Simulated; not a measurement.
**Point defect C vacancy + C vacancy + Te interstitial in diamond**

The numbers are results of PBE, PAW (plane waves to 420 eV), not measurements. A 2×2×2 supercell of 64 sites was used; the energies come from a 2×2×2 shifted sampling of its zone. Sites at the start: the C site; C 1.55 Å away; midway between the emptied sites. Charged cells carry a point-charge image correction with potential alignment at far atoms. Dielectric constants: PBE linear response of the host. Host gap at this level: 4.13 eV. Finite-size and sampling errors can reach tenths of an eV here. The semilocal functional narrows the gap, so deep levels can fall outside it. Spin–orbit coupling is left out, which matters for these heavy elements. Each state is the lowest found from its start.

Formation energies E_f are given with the Fermi level at the valence-band maximum. Chemical conditions: host crystal and elements as references (Δμ(C) = 0.14 eV, Δμ(Te) = 0.00 eV; Te taken from its element, since no compound that bounds it was computed at this level; only phases computed here count, gases as isolated molecules at 0 K). Reference phases: C: graphite, Te: trigonal Te.

```
charge         moment (μB)  point group  largest move off a lattice site (Å)  image correction with alignment (eV)  E_f, host crystal and elements as references (eV)  above the lowest spin state (eV)
------  ------------------  -----------  -----------------------------------  ------------------------------------  -------------------------------------------------  --------------------------------
+1†             fractional            –                                 0.18                                  0.99                                                  –                              0.00
0       not spin-polarised          D3d                                 0.17                                  0.00                                              10.64                              0.00
0                      0.0          D3d                                 0.17                                  0.00                                              10.64                              0.00
−1†             fractional            –                                 0.18                                 -0.27                                                  –                              0.00
−2†                    0.0            –                                 0.19                                  0.24                                                  –                              0.00
−2†     not spin-polarised            –                                 0.19                                  0.24                                                  –                              0.00
```

† Not settled in this cell, so no level is given: charge +1: fractional moment, a level filled in part, carriers not clearly localised; charge −1: fractional moment, a level filled in part, a large or scattered potential alignment; charge −2: a large or scattered potential alignment, level within 0.1 eV of a band edge or past it.

Point groups are those of the whole cell at tolerances of 0.03 and 0.1 Å ("near" where only the looser one holds); none is given for unsettled states.

Starting moments that weren't kept: charge +1 began with 1 μB and ended with 0.5; charge 0 began with 2 μB and ended with 0.0; charge −1 began with 1 μB and ended with 0.5; charge −2 began with 2 μB and ended with 0.0.

Flagged in the runs: a doubtful potential alignment.

All states together cost very roughly 24 core-minutes.
